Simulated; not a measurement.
# Response to strain in SnSe2

The parent structure is SnSe₂ in the CdI2 type structure (space group P-3m1, No. 164; a = 3.794 Å, c = 5.744 Å, as relaxed with the functional below, which makes c clearly shorter than measured; layered, stacked along the Cartesian z axis). Axes: x lies along a and z along c of the hexagonal cell.

Strains are applied to the cell and any free atomic positions relax.

Computed with PBEsol-D3(BJ), no SOC.

Notes on the quantities. energy relative to the base: free energy F.

| case | shortest interatomic distance | energy relative to the base |
|---|---|---|
| base | 2.704 Å | 0 meV/atom |
| tensor shear ε_xz = +1.14 % | 2.695 Å | +0.6 meV/atom |
| tensor shear ε_xz = +2.00 % | 2.687 Å | +1.7 meV/atom |
| tensor shear ε_xz = +0.86 % | 2.697 Å | +0.3 meV/atom |
| tensor shear ε_xz = +1.43 % | 2.692 Å | +0.9 meV/atom |
| tensor shear ε_xz = +1.71 % | 2.689 Å | +1.3 meV/atom |

No phonon test of stability was made. All final runs are without spin polarisation.
